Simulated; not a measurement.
## ZnSe, response to strain

The parent structure is ZnSe in the zinc blende structure (space group F-43m, No. 216; a = 5.633 Å). Axes: x, y, z lie along the cube axes.

Strains are applied to the cell and any free atomic positions relax.

Calculations: PBEsol, scalar-relativistic without spin-orbit coupling.

Candidates:
(a) uniaxial strain ε_zz = +3.00 %
(b) uniaxial strain ε_zz = +1.00 %
(c) uniaxial strain ε_zz = +0.50 %
(d) uniaxial strain ε_zz = +2.00 %
(e) uniaxial strain ε_zz = −1.50 %

Base values:

- Band gap = 1.24 eV

Question: Order them by band gap, lowest first.

Answer: (a) uniaxial strain ε_zz = +3.00 % (1.08 eV), (d) uniaxial strain ε_zz = +2.00 % (1.13 eV), (b) uniaxial strain ε_zz = +1.00 % (1.19 eV), (c) uniaxial strain ε_zz = +0.50 % (1.21 eV), (e) uniaxial strain ε_zz = −1.50 % (1.26 eV)

No phonon test of stability was made.
